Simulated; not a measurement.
The reference is SnS2 in the CdI2 type structure (space group P-3m1, No. 164; a = 3.669 Å, c = 5.808 Å; layered, stacked along the Cartesian z axis).

Level of theory: PBE-D3(BJ)/PAW, no spin-orbit coupling, earlier PAW set.

For the base:

The shortest interatomic distance is 4.882 bohr (Sn–S).

The change: every S is replaced by Ru; the structure is relaxed again.

Q: How does this affect the shortest interatomic distance?

A: The shortest interatomic distance rises by 0.057 bohr to 4.939 bohr. It is now a Ru–Ru contact, no longer one between Sn and its neighbours, so the two values don't compare the same bond.

No phonon test of stability was made. As relaxed here, SnRu2 is a hypothetical phase, not in the database extracts checked. The final runs are not spin-polarised. SnRu2 changed shape or symmetry markedly on relaxing and may have left the parent's structure type. The program warned that a D3 coordination switch lies within reach, so dispersion energies are less smooth here.
